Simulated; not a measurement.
**PBE-D3(BJ) against r2SCAN+rVV10: InSe, 4 layers**

The reference is InSe in the beta-GaS type structure (space group P6_3/mmc, No. 194; a = 4.0321 Å, c = 16.7641 Å; layered, stacked along the Cartesian z axis).

(Cell as relaxed with PBE-D3(BJ).)

Levels (PAW): PBE-D3(BJ) (420 eV, spin-orbit coupling left out); r2SCAN+rVV10 (500 eV, without spin-orbit coupling).

Each level relaxes its own structure.

```csv
base,PBE-D3(BJ),r2SCAN+rVV10
volume per atom,29.50 Å³,29.57 Å³
lattice parameter a,4.032 Å,4.017 Å
band gap,0.37 eV,0.85 eV
```

Modification: a free-standing slab of 4 layers (8 atoms, 2 a layer) is cut normal to the stacking axis, with 15 Å of vacuum and the in-plane cell relaxed.

```csv
quantity,PBE-D3(BJ),r2SCAN+rVV10
band gap,1.08 eV,___
excess energy per area of both faces (slab less bulk energy over the cell's area: twice a surface energy),0.30 J/m²,___
electron mass (in plane),0.16 mₑ (at Γ),___
shift of the gap caused by the change,+0.71 eV,___
shortest interatomic distance,2.660 Å,___
```

**Question.** What does r2SCAN+rVV10 give?

**Answer.** 
- band gap, r2SCAN+rVV10: 1.16 eV
- excess energy per area of both faces (slab less bulk energy over the cell's area: twice a surface energy), r2SCAN+rVV10: 0.25 J/m²
- electron mass (in plane), r2SCAN+rVV10: 0.16 mₑ (at Γ)
- shift of the gap caused by the change, r2SCAN+rVV10: +0.31 eV
- shortest interatomic distance, r2SCAN+rVV10: 2.643 Å

PBE-D3(BJ)'s band gap lies 0.086 eV below r2SCAN+rVV10's; PBE-D3(BJ)'s excess energy per area of both faces lies 0.05 J/m² above r2SCAN+rVV10's; PBE-D3(BJ)'s shift of the gap caused by the change lies 0.40 eV above r2SCAN+rVV10's; PBE-D3(BJ)'s shortest interatomic distance lies 0.017 Å above r2SCAN+rVV10's (0.6 %); the two agree on the electron mass. Neither level is exact; r2SCAN+rVV10 is the comparison here, not a measurement.

The excess energy carries the mismatch between the slab's and the bulk's meshes. Effective masses come from finite differences of ±0.01 Å⁻¹. No phonon test of stability was made.
